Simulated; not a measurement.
A structure of AlN 3C slid on a glide plane (in a parent form that need not be the stable one) off equilibrium:

```xyz
12
Lattice="3.1135 0.0000 0.0000 -1.5567 2.6963 0.0000 0.9340 0.0000 15.2528" Properties=species:S:1:pos:R:3 pbc="T T T"
Al     0.0000     0.0000     0.0000
N      0.0000     0.0000     1.9066
Al     0.0000     1.7976     2.5421
N      0.0000     1.7976     4.4487
Al     0.0000     3.5951     5.0843
N      0.0000     3.5951     6.9909
Al     0.0000     0.0000     7.6264
N      0.0000     0.0000     9.5330
Al     0.0000     1.7976    10.1685
N      0.0000     1.7976    12.0752
Al     0.0000     3.5951    12.7107
N      0.0000     3.5951    14.6173
```

Computed with PBE (plane waves to 420 eV, PAW). Scalar-relativistic, without spin–orbit coupling. Its k-point mesh 9×9×2, Fermi–Dirac width 0.01 eV.

### Question
What forces act on the atoms (eV/Å, in the order given)?

### Answer
```
atom       Fx       Fy       Fz
----  -------  -------  -------
Al1   -23.466  -33.962   22.830
N2     -0.278   -0.373    0.046
Al3     0.042   -0.029   -0.034
N4     -0.019   -0.007   -0.067
Al5     0.001    0.003    0.070
N6     -0.001   -0.001   -0.071
Al7     0.000    0.001    0.071
N8      0.002    0.003   -0.070
Al9     0.004    0.005    0.071
N10     0.028    0.017   -0.043
Al11    0.205    0.299    0.227
N12    23.481   34.043  -23.029
```
